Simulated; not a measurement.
Starting geometry of a relaxation of a model of amorphous Ti20O41Li2, as a machine-learned potential (CHGNet) left it. It is a model cell: composition and starting density were chosen by hand, and all elements were melted together.

```yaml
crystal:
  lattice:
    - [9.12602, 0.00000, 0.00000]
    - [0.00000, 9.12602, 0.00000]
    - [0.00000, 0.00000, 9.12602]
  atoms:
    - { symbol: Ti, position: [0.28124, 0.46340, 0.78770] }
    - { symbol: Ti, position: [0.90169, 0.81860, 0.85892] }
    - { symbol: Ti, position: [0.61958, 0.14963, 0.27805] }
    - { symbol: Ti, position: [0.53333, 0.34706, 0.99510] }
    - { symbol: Ti, position: [0.34602, 0.85150, 0.33322] }
    - { symbol: Ti, position: [0.62246, 0.91089, 0.54555] }
    - { symbol: Ti, position: [0.84792, 0.15030, 0.98241] }
    - { symbol: Ti, position: [0.63116, 0.60771, 0.35180] }
    - { symbol: Ti, position: [0.52992, 0.97822, 0.83964] }
    - { symbol: Ti, position: [0.81772, 0.54296, 0.03422] }
    - { symbol: Ti, position: [0.91769, 0.49171, 0.66472] }
    - { symbol: Ti, position: [0.21006, 0.20294, 0.42433] }
    - { symbol: Ti, position: [0.56638, 0.30079, 0.59005] }
    - { symbol: Ti, position: [0.15685, 0.06979, 0.78995] }
    - { symbol: Ti, position: [0.95735, 0.80878, 0.47600] }
    - { symbol: Ti, position: [0.26002, 0.75837, 0.64845] }
    - { symbol: Ti, position: [0.90191, 0.17711, 0.58542] }
    - { symbol: Ti, position: [0.09895, 0.94697, 0.14978] }
    - { symbol: Ti, position: [0.15407, 0.33491, 0.07501] }
    - { symbol: Ti, position: [0.41479, 0.67935, 0.03813] }
    - { symbol: O, position: [0.50286, 0.84626, 0.99567] }
    - { symbol: O, position: [0.24629, 0.79973, 0.14630] }
    - { symbol: O, position: [0.48506, 0.38727, 0.76287] }
    - { symbol: O, position: [0.76257, 0.53103, 0.22549] }
    - { symbol: O, position: [0.02505, 0.31032, 0.49272] }
    - { symbol: O, position: [0.30998, 0.66352, 0.84757] }
    - { symbol: O, position: [0.58856, 0.48530, 0.49876] }
    - { symbol: O, position: [0.23395, 0.03987, 0.29017] }
    - { symbol: O, position: [0.78232, 0.33976, 0.66308] }
    - { symbol: O, position: [0.07915, 0.45193, 0.76882] }
    - { symbol: O, position: [0.22851, 0.23537, 0.87153] }
    - { symbol: O, position: [0.75706, 0.09053, 0.15247] }
    - { symbol: O, position: [0.19664, 0.34381, 0.26998] }
    - { symbol: O, position: [0.46041, 0.67777, 0.25539] }
    - { symbol: O, position: [0.13119, 0.08470, 0.58522] }
    - { symbol: O, position: [0.58910, 0.56285, 0.98991] }
    - { symbol: O, position: [0.84526, 0.97464, 0.54906] }
    - { symbol: O, position: [0.58156, 0.08779, 0.65269] }
    - { symbol: O, position: [0.52358, 0.14897, 0.94377] }
    - { symbol: O, position: [0.51905, 0.98282, 0.34464] }
    - { symbol: O, position: [0.97295, 0.88453, 0.28308] }
    - { symbol: O, position: [0.33027, 0.44860, 0.01056] }
    - { symbol: O, position: [0.42790, 0.80724, 0.52474] }
    - { symbol: O, position: [0.52716, 0.30841, 0.19088] }
    - { symbol: O, position: [0.72924, 0.76538, 0.42787] }
    - { symbol: O, position: [0.89105, 0.73336, 0.03788] }
    - { symbol: O, position: [0.00687, 0.45867, 0.05818] }
    - { symbol: O, position: [0.71755, 0.21299, 0.43690] }
    - { symbol: O, position: [0.62255, 0.81648, 0.71915] }
    - { symbol: O, position: [0.77146, 0.97219, 0.88948] }
    - { symbol: O, position: [0.17638, 0.79057, 0.44802] }
    - { symbol: O, position: [0.32901, 0.94683, 0.76720] }
    - { symbol: O, position: [0.82772, 0.61304, 0.80289] }
    - { symbol: O, position: [0.06982, 0.93065, 0.93615] }
    - { symbol: O, position: [0.03200, 0.15658, 0.08772] }
    - { symbol: O, position: [0.94670, 0.60253, 0.49706] }
    - { symbol: O, position: [0.95120, 0.15277, 0.78514] }
    - { symbol: O, position: [0.27415, 0.56024, 0.60157] }
    - { symbol: O, position: [0.04663, 0.80190, 0.68882] }
    - { symbol: O, position: [0.75329, 0.33251, 0.97154] }
    - { symbol: O, position: [0.38770, 0.25199, 0.49355] }
    - { symbol: Li, position: [0.12873, 0.50256, 0.42197] }
    - { symbol: Li, position: [0.61100, 0.60394, 0.76661] }
```

The numbers are results of PBE, scalar-relativistic without spin-orbit coupling (plane waves to 420 eV, PAW), not measurements. Sampling: the zone centre alone; Fermi-Dirac width 0.02 eV; no spin polarisation. The cell may change its shape at fixed volume.

Bonds are counted up to Ti-Ti 3.12 Å, Ti-O 2.58 Å, Ti-Li 2.99 Å, O-O 1.58 Å, O-Li 2.33 Å, Li-Li 2.86 Å. Two cations that share two anions don't count as bonded, nor two that share one unless they lie closer than Ti-Ti 3.04 Å, Ti-Li 2.91 Å, Li-Li 2.78 Å.

Q: What does the relaxation do?

A: The energy falls by 8 meV/atom in 20 steps, and the largest force component goes from 0.49 to 0.020 eV/Å. The run converged. Stress components of up to 1.0 GPa stay. Mean coordination at one set of cut-offs (metal atoms count anions alone where O, N, F or Cl are present): Ti 5.45 to 5.50, O 2.85 to 2.88, Li 4.00 to 4.00.

Q: Which 6 atoms move most, and how (Å, apart from the cell's own change and a common shift)?

A: 
```
atom     dx     dy     dz
----  -----  -----  -----
Li62   0.39   0.40  -0.03
O30    0.06  -0.09  -0.21
O54   -0.19   0.06   0.08
O43   -0.04   0.20  -0.01
O25   -0.16  -0.11  -0.06
O46   -0.18   0.00  -0.07
```
